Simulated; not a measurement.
## Harmonic thermodynamics of InAs (zinc blende, F-43m)

Per mole of formula units at the relaxed static volume; finite displacements on a 6×6×6 mesh, DFT at the PBEsol level, k mesh 12×12×12, fermi-dirac smearing of 0.03 eV; sums on an interpolated 12×12×12 mesh. At this level the gap is small or closed, and a narrow smearing was used. The interpolation of the phonons between the solved wave vectors includes neither the long-range dipole term nor dynamical quadrupoles, so the LO–TO splitting at Γ is missing. Zero-point energy 5.11 kJ/mol.

```json
[
 {"T (K)": "100", "F_vib (kJ/mol)": "3.73", "S (J/mol/K)": "31.8", "C_V (J/mol/K)": "34.6"},
 {"T (K)": "150", "F_vib (kJ/mol)": "1.74", "S (J/mol/K)": "47.4", "C_V (J/mol/K)": "41.7"},
 {"T (K)": "200", "F_vib (kJ/mol)": "(withheld)", "S (J/mol/K)": "(withheld)", "C_V (J/mol/K)": "(withheld)"},
 {"T (K)": "250", "F_vib (kJ/mol)": "-4.21", "S (J/mol/K)": "70.1", "C_V (J/mol/K)": "46.6"},
 {"T (K)": "300", "F_vib (kJ/mol)": "-7.94", "S (J/mol/K)": "78.7", "C_V (J/mol/K)": "47.6"},
 {"T (K)": "400", "F_vib (kJ/mol)": "-16.53", "S (J/mol/K)": "92.5", "C_V (J/mol/K)": "48.5"},
 {"T (K)": "600", "F_vib (kJ/mol)": "-37.16", "S (J/mol/K)": "112.4", "C_V (J/mol/K)": "49.3"},
 {"T (K)": "800", "F_vib (kJ/mol)": "-61.12", "S (J/mol/K)": "126.6", "C_V (J/mol/K)": "49.5"},
 {"T (K)": "1000", "F_vib (kJ/mol)": "-87.59", "S (J/mol/K)": "137.7", "C_V (J/mol/K)": "49.7"}
]
```

### Question
Some entries are withheld; supply them.

### Answer

- 200, F_vib (kJ/mol): -0.95
- 200, S (J/mol/K): 59.9
- 200, C_V (J/mol/K): 44.9

No phase change or melting is allowed for: the numbers belong to this structure as given.

The PAW data sets were generated under PBE and serve the other functionals too.
